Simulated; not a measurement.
A computed series for Al2CdS4: response to strain

The parent structure is Al2CdS4 (space group I-4, No. 82; a = 5.5213 Å, c = 10.1538 Å). Axes: x, y, z lie along a, b, c of the conventional cell.

Strains are applied to the cell and any free atomic positions relax.

The values are results of DFT with PBEsol, PAW potentials and a 420 eV plane-wave cutoff, spin-orbit coupling left out, not measurements.

```csv
case,gap character,band gap,smallest direct gap,volume per atom,largest internal atomic displacement
base,–,2.82 eV,2.87 eV,22.11 Å³,–
tensor shear ε_xz = +0.40 %,"indirect, k = (1/3, -1/3, -0.222) in the run's primitive reciprocal basis → Γ",2.82 eV,…,22.11 Å³,…
tensor shear ε_xz = +0.80 %,"indirect, k = (0.111, 1/3, -0.111) in the run's primitive reciprocal basis → Γ",2.80 eV,2.83 eV,22.11 Å³,0.021 Å
tensor shear ε_xz = +1.60 %,"indirect, k = (0.111, 1/3, -0.111) in the run's primitive reciprocal basis → Γ",2.75 eV,2.77 eV,22.10 Å³,0.043 Å
tensor shear ε_xz = +1.20 %,"indirect, k = (0.111, 1/3, -0.111) in the run's primitive reciprocal basis → Γ",2.78 eV,2.80 eV,22.11 Å³,0.032 Å
```

Task: Some entries are withheld; estimate them.

Result: 
- tensor shear ε_xz = +0.40 %, smallest direct gap: 2.85 eV
- tensor shear ε_xz = +0.40 %, largest internal atomic displacement: 0.010 Å

Stability against distortions was not tested. k-point labels follow each cell's own Brillouin zone. Band edges are read on a Γ-centred 9×9×9 mesh, so their positions are only the nearest mesh points and the true edges may lie between them.
